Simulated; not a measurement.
Levels about the gap of amorphous Si$_{60}$O$_{30}$ (90 atoms in a cell of 1633 Å³, 2.20 g/cm³; zone centre alone, so wide bands show as single levels with stretches between that a denser mesh fills), at the geometry that PBE relaxed, where it gives 0.3 GPa on a denser mesh. The participation number counts the atoms over which a state spreads; weights are charges in smoothed Voronoi cells. The levels come from a single point, so bond lengths are those of that geometry. Method of the levels: PBE, scalar-relativistic without spin-orbit coupling. Sampling: the zone centre alone; Fermi-Dirac width 0.02 eV; no spin polarisation. The usual formal charges leave 180 electrons over, which the Si–Si bonds take up. Some Si atoms have only 3 neighbours, so the level spacing at the Fermi energy may part defect states and needn't be the band gap. The spacing of 0.42 eV is far above the smearing width, but it is a value of this cell at the zone centre alone.

A CHGNet melt-quench gave the starting glass, which DFT then relaxed. O atoms were pushed apart under 1.9 Å during the dynamics, to hinder bonds among them. The hot cell started wider than the set density and was brought back towards it in steps. It is the lowest in DFT energy of 2 quenches. It is a model cell: composition and starting density were chosen by hand, and all elements were melted together. No dispersion term was used. Its density started from a set value of 2.20 and ended at 2.20 g/cm³. The quench (nominally 590 K/ps over its main leg) was far faster than any real one, so the model tends to hold more defects than a real film. Values belong to this one cell and scatter from quench to quench. The volume was held where the preparation left it, at a PBE pressure of 0.3 GPa. Stress components on the final sampling reach 2.3 GPa. On a 2×2×2 Γ-centred mesh force components of up to 0.25 eV/Å stay, since the relaxation ran on the zone centre alone.

```json
[
 {"E - E(highest filled), eV": "-1.00", "filling": "filled", "participation number": "37.7", "largest on": "Si, 4 neighbours", "weight Si": "0.88", "weight O": "0.12"},
 {"E - E(highest filled), eV": "-0.91", "filling": "filled", "participation number": "38.3", "largest on": "Si, 4 neighbours", "weight Si": "0.89", "weight O": "0.11"},
 {"E - E(highest filled), eV": "-0.72", "filling": "filled", "participation number": "34.9", "largest on": "Si, 4 neighbours", "weight Si": "0.89", "weight O": "0.11"},
 {"E - E(highest filled), eV": "-0.65", "filling": "filled", "participation number": "37.9", "largest on": "Si, 4 neighbours", "weight Si": "0.89", "weight O": "0.11"},
 {"E - E(highest filled), eV": "-0.60", "filling": "filled", "participation number": "39.9", "largest on": "Si, 4 neighbours", "weight Si": "0.89", "weight O": "0.11"},
 {"E - E(highest filled), eV": "-0.43", "filling": "filled", "participation number": "17.1", "largest on": "Si, 3 neighbours", "weight Si": "0.87", "weight O": "0.13"},
 {"E - E(highest filled), eV": "0.00", "filling": "filled", "participation number": "28.5", "largest on": "Si, 4 neighbours", "weight Si": "0.89", "weight O": "0.11"},
 {"E - E(highest filled), eV": "0.42", "filling": "empty", "participation number": "31.8", "largest on": "Si, 4 neighbours", "weight Si": "0.89", "weight O": "0.11"},
 {"E - E(highest filled), eV": "0.51", "filling": "empty", "participation number": "20.7", "largest on": "Si, 3 neighbours", "weight Si": "0.89", "weight O": "0.11"},
 {"E - E(highest filled), eV": "0.84", "filling": "empty", "participation number": "34.7", "largest on": "Si, 3 neighbours", "weight Si": "0.88", "weight O": "0.12"},
 {"E - E(highest filled), eV": "0.90", "filling": "empty", "participation number": "39.6", "largest on": "Si, 3 neighbours", "weight Si": "0.87", "weight O": "0.13"},
 {"E - E(highest filled), eV": "0.96", "filling": "empty", "participation number": "45.7", "largest on": "Si, 3 neighbours", "weight Si": "0.88", "weight O": "0.12"},
 {"E - E(highest filled), eV": "1.04", "filling": "empty", "participation number": "36.9", "largest on": "Si, 4 neighbours", "weight Si": "0.91", "weight O": "0.09"},
 {"E - E(highest filled), eV": "1.17", "filling": "empty", "participation number": "27.9", "largest on": "Si, 3 neighbours", "weight Si": "0.87", "weight O": "0.13"}
]
```

Most localised among these is the filled level at -0.43 eV, which still spreads over many atoms and is largest on a Si atom with 3 neighbours (Si 2.34 Å, Si 2.35 Å, Si 2.37 Å).
